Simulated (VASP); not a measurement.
**CaF2: energy against strain**

CaF2 (fluorite, Fm-3m, 12.673 Å³/atom and stress up to 0.19 GPa in the relaxed cell, cube axes along x, y and z) under an equal strain ε along x and y, with z held. LDA in VASP (plane waves, PAW), 600 eV, 10×10×10 Γ-centred mesh, Gaussian smearing 0.05 eV; ions are relaxed, or left where forces stay under 0.02 eV/Å, within the symmetry of each cell. Against the start cell, which lies near the measured one, the relaxed cell differs by -6.6 % in volume; the values below rest on it.

Here s stands for strain and y for E less E0.

| strain (%) | E less E0 (meV/atom) |
|---|---|
| -3.00 | ? |
| -1.50 | 5.22 |
| -1.00 | 2.45 |
| -0.50 | 0.74 |
| 0.00 | 0.00 |
| 0.50 | 0.28 |
| 1.00 | 1.48 |
| 1.50 | 3.57 |

Question: Fit y against s with a parabola, and predict the withheld value at s = -3.00.

Answer: Least squares gives y = 0.016 - 0.5250·s + 1.9471·s². Residuals (row less fit): 0.036, -0.038, -0.025, -0.016, 0.040, 0.042, -0.039; standard error 0.046 (degrees of freedom: 4). Twice the quadratic coefficient over the volume, 2 × 1.9471 meV × 10⁴ × 0.1602 / 12.673 Å³, is the elastic constants 2(C11 + C12) = 492 ± 5 GPa (± standard error of the fit, which holds the terms cut off). At the withheld row, y = 0.016 - 0.5250 × (-3.0) + 1.9471 × (-3.0)² = 19.115 meV/atom. The calculation gives 20.18 meV/atom, 1.065 meV/atom above the prediction (5.3 % of the range of y in the table). The row lies outside the fitted rows, so this is an extrapolation. From the scatter of the fitted rows alone, a prediction at this place has a standard error of 0.176 meV/atom, so the miss is 6.1 times that.

A polynomial of degree 3 through the 12 other runs of the series gives 20.15 there, so most of the miss is curvature that the fit leaves out. Rows are the converged runs of the series near zero and its far end, less any whose ions stayed unrelaxed beside relaxed ones; series whose fitted rows scatter by over a few per cent of the range, as at a crossing or softening among them, aren't shown in this form. Most that stay on the fit to the last digits aren't either.
